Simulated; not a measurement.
AlAs under load (space group I-4m2), PBEsol with spin-orbit coupling, rigid bands. Condition of this run: uniaxial stress zz = -1 GPa (compression positive) (the target of the relaxation). Band gap 1.20 eV, N_c = 1.21e19 cm⁻³ and N_v = 1.12e19 cm⁻³ at 300 K, conductivity masses along y (a = (0.00, 2.82, 2.88) Å; b = (2.82, 0.00, 2.88) Å; c = (2.82, 2.82, 0.00) Å) of 0.386 mₑ (electrons) and 0.531 mₑ (holes). Take k_BT = 0.02585 eV.

What built-in voltage has an abrupt junction with N_A = 1e17 and N_D = 1e17 cm⁻³, all dopants ionised?

V_bi = E_g/e − (k_BT/e) ln(N_c N_v/(N_A N_D)) = 1.20 − 0.02585 × 9.51 = 0.95 V, for the computed gap.

A film of it is 8 nm thick, with its normal along the direction named. Estimate the confinement energies in an infinite well.

ħ²π²/(2m t²) = 0.376 eV·nm²/(m/mₑ × t²) gives 15.2 meV for electrons and 11.1 meV for holes, so the gap would widen to about 1.23 eV. Finite barriers and nonparabolic bands lower this, and with several valleys or bands the heaviest mass along the normal sets the lowest level, not this average.

Find the intrinsic carrier density and the intrinsic Fermi level.

n_i = √(N_c N_v) exp(−E_g/2k_BT) = 1.16e19 × exp(−23.21) = 9.7e8 cm⁻³. The level lies (k_BT/2) ln(N_v/N_c) = -1 meV from mid-gap (positive towards the conduction band). Each 0.1 eV added to the gap lowers n_i by a factor of 6.9.

Rigid bands with the computed gap; masses take one relaxation time for all states.
